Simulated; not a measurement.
A computed series for KNbO3: alloy series

Take KNbO$_{3}$ in the cubic perovskite structure (space group Pm-3m, No. 221; a = 4.027 Å) as the base.

The other end (x = 1) is KNbSe3 in the cubic perovskite structure (space group Pm-3m, No. 221; a hypothetical phase, not in the database extracts checked): 26.90 Å³/atom, gap zero; this end may not be an ambient phase.

Se replaces a fraction x of O; each row is one arrangement (x, atoms in the cell, starting space group or random), fully relaxed.

Calculations: unnamed code, PBE, PAW, cutoff 420 eV, no spin-orbit coupling, earlier PAW set.

```csv
case,band gap,shortest interatomic distance,density
base,1.53 eV,2.013 Å,4.58 g/cm³
"x(Se) = 0.167, 10 atoms, P4/mmm",0.48 eV,1.996 Å,4.52 g/cm³
"x(Se) = 0.167, 10 atoms, Pmmm",0.34 eV,1.964 Å,4.53 g/cm³
"x(Se) = 0.333, 10 atoms, Pmm2",0.65 eV,1.839 Å,4.10 g/cm³
"x(Se) = 0.333, 10 atoms, Amm2",1.12 eV,1.800 Å,3.36 g/cm³
"x(Se) = 0.5, 10 atoms, Pmm2",zero,1.899 Å,4.55 g/cm³
"x(Se) = 0.5, 10 atoms, Cmmm",zero,1.990 Å,4.70 g/cm³
"x(Se) = 0.667, 10 atoms, Imma",zero,___,4.69 g/cm³
```

What belongs in the blanks?


- x(Se) = 0.667, 10 atoms, Imma, shortest interatomic distance: 1.987 Å

These are small ordered cells, not random alloys; other orderings at the same x differ. No phonon test of stability was made. No Hubbard U is applied, and correlation can decide whether such a compound is a metal. The final runs are not spin-polarised. Many cubic perovskites are stable only at high temperature; tilts and polar distortions were not tested. KNbSe3 has a high density of states at the Fermi level and may be magnetic at this level. Under x(Se) = 0.167, 10 atoms, P4/mmm, x(Se) = 0.167, 10 atoms, Pmmm and x(Se) = 0.333, 10 atoms, Pmm2 and more the cell changed shape so far that it is another structure. Both cells at x(Se) = 0.333 stretched strongly along one axis, and plain PBE lacks the dispersion forces that hold weakly bound layers together, so their low densities are uncertain and show no trend of the perovskite alloy. This is not the structure that KNbO3 has at room temperature and ambient pressure. The zero or small gap of K2Nb2Se3O3 can change with the level of theory.
